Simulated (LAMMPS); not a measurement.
Simulation of CdTe (zinc blende), a cell 112 Å long along the (110) normal (2304 atoms) with 68 % of it melted and the whole then held at 1220 K and zero normal pressure.

Method: classical MD, pair style sw, file CdTe.sw (LAMMPS).

Task: Give the direction, the interface speed (growth positive) as this potential yields it.

Result: direction: the crystal grows; interface speed (growth positive): 3.7 ± 0.1 m/s.

Caution: the real compound melts congruently only under the pressure of its own vapour and loses its more volatile element when open.
